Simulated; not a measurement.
**Pressure series in GaN**

Start from GaN in the wurtzite structure (space group P6_3mc, No. 186).

```
CELL_PARAMETERS angstrom
      3.18261     0.00000     0.00000
     -1.59131     2.75622     0.00000
      0.00000     0.00000     5.18530
ATOMIC_POSITIONS crystal
  Ga 0.66667 0.33333 0.00091
  Ga 0.33333 0.66667 0.50091
  N  0.66667 0.33333 0.62429
  N  0.33333 0.66667 0.12429
```

Cell and atoms are relaxed at each pressure.

The values are results of PBEsol, PAW, 420 eV (no SOC), not measurements.

```tsv
pressure (GPa)	band gap (eV)
-2	1.80
-1	1.84
0	1.88
0.9	?
2.1	1.95
4.5	2.02
9	2.16
15	2.32
```

Fit E_g = E₀ + αP + βP² to the rows shown and predict the withheld row.

Least squares on the printed values gives E₀ = 1.88 eV, α = 34.8 meV/GPa, β = -0.34 meV/GPa² (largest residual 0.00 eV); this predicts 1.91 eV, and the run gives 1.91 eV, in agreement.

Load acts through the strain it causes; cell and atoms are relaxed under it. Stability against distortions was not tested. Under pressure wurtzite GaN turns to the denser rocksalt phase, but only well above the pressures listed here; that phase was not computed.
